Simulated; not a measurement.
A computed series for PbO2: response to strain

The parent structure is PbO2 in the rutile structure (space group P4_2/mnm, No. 136; a = 4.998 Å, c = 3.411 Å).

Strains are applied to the cell and any free atomic positions relax.

Method: PBEsol, PAW, cutoff 420 eV, scalar-relativistic without spin-orbit coupling.

Notes on the quantities. energy relative to the base: free energy F; pressure: mean of the normal stresses, compression positive.

```tsv
variant	energy relative to the base	volume per atom	pressure
base	0 meV/atom	14.20 Å³	0.0 GPa
isotropic strain +0.60 %	+1.9 meV/atom	14.46 Å³	-2.4 GPa
isotropic strain +1.20 %	+7.5 meV/atom	14.72 Å³	-4.5 GPa
isotropic strain +1.80 %	+16 meV/atom	14.99 Å³	-6.4 GPa
isotropic strain +2.40 %	[?]	15.25 Å³	[?]
isotropic strain +3.00 %	+43 meV/atom	15.52 Å³	-9.6 GPa
```

Some entries are withheld; estimate them.


- isotropic strain +2.40 %, energy relative to the base: +28 meV/atom
- isotropic strain +2.40 %, pressure: -8.0 GPa

The mesh was chosen for an insulator and is coarse for the gapless case. Whether these cells are dynamically stable was not tested. All final runs are without spin polarisation.
